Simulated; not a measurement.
We look at the energy of one form of Si over another. The value is E(A) − E(B), in meV per atom.

A: Si (β-tin type, I4₁/amd, the structure of silicon's metallic high-pressure phase), 2 atoms in the cell, lattice held at the given values, k-point mesh 13×13×9 on the run's own vectors.
```
Si
1.0
    3.64921     0.00000     0.00000
   -2.69035     2.46551     0.00000
   -0.47943    -1.23276     3.40106
Si
2
Direct
  0.00000   0.00000   0.00000
  0.25000   0.75000   0.50000
```

B: Si (diamond, Fd-3m), 2 atoms in the cell, strained: lattice held at the given values, k-point mesh 9×9×11 on the run's own vectors.
```
Si
1.0
    3.84005     0.00000     0.00000
    0.00000     3.84005     0.00000
   -1.92002    -1.92002     2.71532
Si
2
Cartesian
  0.00000   0.00000   0.00000
  0.00000   1.92002   1.35766
```

All numbers come from an electronic-structure code, plane waves with PAW, its PAW set soft_1, cutoff 420 eV, 500 eV for r2SCAN. The structures are at rest with PBE, within the held lattices; other levels are single points on them. Neutral cells; Fermi-Dirac smearing of at most 0.05 eV in the solids, energies taken to zero width. The lattices are those relaxed with PBE or held as stated, so at other levels the solids can be strained, which adds to the spread. A dispersion term (D3(BJ), or D4 for r2SCAN) was computed beside these levels and is taken off wherever the name lacks it. No zero-point or thermal terms. No phonons were computed, so the higher form may be unstable once its symmetry is let go.

Q: What is the computed value (PBE)?

A: 287 meV/atom for A less B, so Si (diamond, Fd-3m) (B) lies lower.

Q: How does the value move with the functional?

A: 
| Method | value (meV/atom) | less PBE |
|---|---|---|
| r2SCAN | 427 | 140 |

The levels span 140 meV/atom, from PBE (287) to r2SCAN (427).
